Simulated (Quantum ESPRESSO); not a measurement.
Output of a Quantum ESPRESSO run (abridged):

```
     Message from routine setup:
     using ibrav=0 with symmetry is DISCOURAGED, use correct ibrav instead
     G-vector sticks info
     --------------------
     sticks:   dense  smooth     PW     G-vecs:    dense   smooth      PW
     Sum        1201    1201    349                31031    31031    4801

     bravais-lattice index     =            0
     lattice parameter (alat)  =       6.4455  a.u.
     unit-cell volume          =     267.7808 (a.u.)^3
     number of atoms/cell      =            2
     number of atomic types    =            2
     number of electrons       =        30.00
     number of Kohn-Sham states=           19
     kinetic-energy cutoff     =      90.0000  Ry
     charge density cutoff     =     360.0000  Ry
     scf convergence threshold =      1.0E-10
     mixing beta               =       0.7000
     number of iterations used =            8  plain     mixing
     Exchange-correlation= SLA  PW   NOGX NOGC
                           (   1   4   0   0   0   0   0)

     crystal axes: (cart. coord. in units of alat)
               a(1) = (   1.000000   0.000000   0.000000 )
               a(2) = (   0.000000   1.000000   0.000000 )
               a(3) = (   0.000000   0.000000   1.000000 )

     reciprocal axes: (cart. coord. in units 2 pi/alat)
               b(1) = (  1.000000  0.000000  0.000000 )
               b(2) = (  0.000000  1.000000  0.000000 )
               b(3) = (  0.000000  0.000000  1.000000 )

     ./Sc.upf
     Pseudo is Norm-conserving + core correction, Zval = 11.0
     Using radial grid of 1622 points,  6 beta functions with:

     ./Ag.upf
     Pseudo is Norm-conserving + core correction, Zval = 19.0
     Using radial grid of 1484 points,  6 beta functions with:

     atomic species   valence    mass     pseudopotential
     Sc               11.00    44.95590     Sc( 1.00)
     Ag               19.00   107.86820     Ag( 1.00)

     48 Sym. Ops., with inversion, found

   Cartesian axes

     site n.     atom                  positions (alat units)
         1        Sc     tau(   1) = (   0.5000000   0.5000000   0.5000000  )
         2        Ag     tau(   2) = (   0.0000000   0.0000000   0.0000000  )

     number of k points=    20  Fermi-Dirac smearing, width (Ry)=  0.0073
                       cart. coord. in units 2pi/alat
        k(    1) = (   0.0000000   0.0000000   0.0000000), wk =   0.0058309
        k(    2) = (   0.0000000   0.0000000   0.1428571), wk =   0.0349854
        k(    3) = (   0.0000000   0.0000000   0.2857143), wk =   0.0349854
   [... 17 lines left out ...]

     Dense  grid:    31031 G-vectors     FFT dimensions: (  40,  40,  40)

     Initial potential from superposition of free atoms

     starting charge      29.9974, renormalised to      30.0000

     Self-consistent Calculation

     iteration #  1     ecut=    90.00 Ry     beta= 0.70
     Davidson diagonalization with overlap
     ethr =  1.00E-02,  avg # of iterations =  2.8

     Threshold (ethr) on eigenvalues was too large:
     Diagonalizing with lowered threshold

     Davidson diagonalization with overlap
     ethr =  9.47E-04,  avg # of iterations =  2.1

     total energy              =    -406.57257435 Ry
     estimated scf accuracy    <       0.29960372 Ry

     iteration #  2     ecut=    90.00 Ry     beta= 0.70
     Davidson diagonalization with overlap
     ethr =  9.99E-04,  avg # of iterations =  3.6

     total energy              =    -406.64531003 Ry
     estimated scf accuracy    <       0.65956623 Ry

     iteration #  3     ecut=    90.00 Ry     beta= 0.70
     Davidson diagonalization with overlap
     ethr =  9.99E-04,  avg # of iterations =  3.2

     total energy              =    -406.74341174 Ry
     estimated scf accuracy    <       0.00742241 Ry

   [... 8 blocks of this kind left out ...]

     iteration # 12     ecut=    90.00 Ry     beta= 0.70
     Davidson diagonalization with overlap
     ethr =  7.41E-12,  avg # of iterations =  2.7

     total energy              =    -406.74699237 Ry
     estimated scf accuracy    <          1.0E-09 Ry

     iteration # 13     ecut=    90.00 Ry     beta= 0.70
     Davidson diagonalization with overlap
     ethr =  3.35E-12,  avg # of iterations =  4.3

     End of self-consistent calculation

          k = 0.0000 0.0000 0.0000 (  3887 PWs)   bands (ev):

   -79.0357 -42.5574 -42.5574 -42.5574 -36.1508 -14.9713 -14.9713 -14.9713
     6.5287   7.6803   7.6803   8.6932   8.6932   8.6932  13.9169  13.9169
    16.0570  16.0570  16.0570

          k = 0.0000 0.0000 0.1429 (  3847 PWs)   bands (ev):

   -79.0356 -42.5595 -42.5572 -42.5572 -36.1483 -15.0002 -14.9694 -14.9694
     6.8352   7.7383   7.8149   8.6512   8.6512   8.7157  13.8337  13.8837
    15.6265  15.6265  16.0121

   [... 18 blocks of this kind left out ...]

     the Fermi energy is    13.3964 ev

!    total energy              =    -406.74699237 Ry
     estimated scf accuracy    <          9.3E-13 Ry
     smearing contrib. (-TS)   =      -0.00551520 Ry
     internal energy E=F+TS    =    -406.74147717 Ry

     The total energy is F=E-TS. E is the sum of the following terms:
     one-electron contribution =    -183.19546639 Ry
     hartree contribution      =     102.64110022 Ry
     xc contribution           =     -62.00683073 Ry
     ewald contribution        =    -264.18028027 Ry

     convergence has been achieved in  13 iterations

     Forces acting on atoms (cartesian axes, Ry/au):

     atom    1 type  1   force =     0.00000000    0.00000000    0.00000000
     atom    2 type  2   force =     0.00000000    0.00000000    0.00000000

     Total force =     0.000000     Total SCF correction =     0.000000

          total   stress  (Ry/bohr**3)                   (kbar)     P=      -55.61
  -0.00037801   0.00000000   0.00000000          -55.61        0.00        0.00
   0.00000000  -0.00037801   0.00000000            0.00      -55.61        0.00
   0.00000000   0.00000000  -0.00037801            0.00        0.00      -55.61

   JOB DONE.
```

**Question.** Reconstruct the input of this run.

**Answer.** Other spellings and defaults could give the same log, and not every line can be read from it. The input that was run (DFT, LDA (PW92), plane waves, PseudoDojo standard norm-conserving (LDA) pseudopotentials):

```fortran
&control
 calculation = 'scf'
 prefix = 'pwscf'
 outdir = './out'
 pseudo_dir = './'
 tprnfor = .true.
 tstress = .true.
/
&system
 ibrav = 0
 nat = 2
 ntyp = 2
 ecutwfc = 90
 occupations = 'smearing'
 smearing = 'fd'
 degauss = 0.0073499
/
&electrons
 conv_thr = 1.0d-10
 mixing_beta = 0.7
/
ATOMIC_SPECIES
Sc    44.9559  Sc.upf
Ag   107.8682  Ag.upf
ATOMIC_POSITIONS angstrom
Sc    1.705418500    1.705418500    1.705418500
Ag    0.000000000    0.000000000    0.000000000
K_POINTS automatic
7 7 7  0 0 0
CELL_PARAMETERS bohr
   6.445547786     0.000000000     0.000000000
   0.000000000     6.445547786     0.000000000
   0.000000000     0.000000000     6.445547786
```

The starting cell comes from a database of computed structures (which also holds hypothetical and non-ambient phases and stackings), without a prior relaxation at this level. Its lattice was rescaled by up to half a per cent. With a pressure of about -6 GPa the cell is away from its equilibrium volume at this level.
